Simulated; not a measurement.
A structure of Re-slab on hBN (a run towards one local minimum of the spacing) (layers strained to one cell) off equilibrium:

```
CELL_PARAMETERS angstrom
      7.52646     0.00000     0.00000
     -3.76323     6.51810     0.00000
      0.00000     0.00000    27.77500
ATOMIC_POSITIONS crystal
  B  0.11111 0.22222 0.34203
  B  0.11111 0.55556 0.34203
  B  0.11111 0.88889 0.34203
  B  0.44444 0.22222 0.34203
  B  0.44444 0.55556 0.34203
  B  0.44444 0.88889 0.34203
  B  0.77778 0.22222 0.34203
  B  0.77778 0.55556 0.34203
  B  0.77778 0.88889 0.34203
  N  0.22222 0.11111 0.34203
  N  0.22222 0.44444 0.34203
  N  0.22222 0.77778 0.34203
  N  0.55556 0.11111 0.34203
  N  0.55556 0.44444 0.34203
  N  0.55556 0.77778 0.34203
  N  0.88889 0.11111 0.34203
  N  0.88889 0.44444 0.34203
  N  0.88889 0.77778 0.34203
  Re 0.38095 0.90476 0.41764
  Re 0.23810 0.19048 0.41764
  Re 0.52381 0.61905 0.41764
  Re 0.80952 0.04762 0.41764
  Re 0.66667 0.33333 0.41764
  Re 0.95238 0.76190 0.41764
  Re 0.09524 0.47619 0.41764
  Re 0.33333 0.66667 0.49775
  Re 0.19048 0.95238 0.49775
  Re 0.47619 0.38095 0.49775
  Re 0.76190 0.80952 0.49775
  Re 0.61905 0.09524 0.49775
  Re 0.90476 0.52381 0.49775
  Re 0.04762 0.23810 0.49775
  Re 0.38095 0.90476 0.57786
  Re 0.23810 0.19048 0.57786
  Re 0.52381 0.61905 0.57786
  Re 0.80952 0.04762 0.57786
  Re 0.66667 0.33333 0.57786
  Re 0.95238 0.76190 0.57786
  Re 0.09524 0.47619 0.57786
  Re 0.33333 0.66667 0.65797
  Re 0.19048 0.95238 0.65797
  Re 0.47619 0.38095 0.65797
  Re 0.76190 0.80952 0.65797
  Re 0.61905 0.09524 0.65797
  Re 0.90476 0.52381 0.65797
  Re 0.04762 0.23810 0.65797
```

Computed with PBE+D3(BJ) (plane waves to 420 eV, PAW). No spin–orbit coupling. Its k-point mesh 5×5×1, Fermi–Dirac width 0.05 eV. A dipole correction is on.

Problem. What forces act on the atoms (eV/Å, in the order given)?

Solution. 
| atom | Fx | Fy | Fz |
|---|---|---|---|
| B1 | 0.055 | 0.090 | 1.091 |
| B2 | 0.199 | 0.308 | -0.645 |
| B3 | 0.051 | -0.093 | 1.091 |
| B4 | -0.085 | -0.155 | 0.911 |
| B5 | -0.366 | 0.019 | -0.645 |
| B6 | 0.167 | -0.327 | -0.645 |
| B7 | 0.177 | 0.004 | 0.911 |
| B8 | -0.092 | 0.151 | 0.911 |
| B9 | -0.106 | 0.003 | 1.091 |
| N10 | -0.292 | 0.975 | -2.235 |
| N11 | -1.062 | 0.126 | -1.845 |
| N12 | 0.640 | 0.857 | -1.845 |
| N13 | -0.676 | 0.183 | -1.896 |
| N14 | 0.497 | 0.494 | -1.896 |
| N15 | 0.422 | -0.983 | -1.845 |
| N16 | -0.699 | -0.740 | -2.235 |
| N17 | 0.179 | -0.677 | -1.896 |
| N18 | 0.991 | -0.235 | -2.235 |
| Re19 | -0.460 | -0.645 | 3.912 |
| Re20 | 0.597 | -1.177 | 3.887 |
| Re21 | -0.328 | 0.721 | 3.912 |
| Re22 | 0.721 | 1.105 | 3.887 |
| Re23 | 0.000 | 0.000 | 2.362 |
| Re24 | -1.317 | 0.072 | 3.887 |
| Re25 | 0.789 | -0.076 | 3.912 |
| Re26 | 0.000 | 0.000 | -1.816 |
| Re27 | -0.014 | 0.000 | -1.607 |
| Re28 | 0.103 | -0.091 | -1.337 |
| Re29 | 0.007 | 0.012 | -1.607 |
| Re30 | 0.027 | 0.135 | -1.337 |
| Re31 | -0.130 | -0.044 | -1.337 |
| Re32 | 0.007 | -0.012 | -1.607 |
| Re33 | 0.010 | -0.027 | 1.561 |
| Re34 | -0.055 | 0.009 | 1.509 |
| Re35 | -0.028 | 0.005 | 1.561 |
| Re36 | 0.019 | -0.052 | 1.509 |
| Re37 | 0.000 | 0.000 | 1.496 |
| Re38 | 0.035 | 0.043 | 1.509 |
| Re39 | 0.018 | 0.022 | 1.561 |
| Re40 | 0.000 | 0.000 | -1.754 |
| Re41 | 0.016 | -0.013 | -1.706 |
| Re42 | 0.021 | 0.018 | -1.697 |
| Re43 | -0.019 | -0.008 | -1.706 |
| Re44 | -0.026 | 0.009 | -1.697 |
| Re45 | 0.005 | -0.027 | -1.697 |
| Re46 | 0.003 | 0.021 | -1.706 |
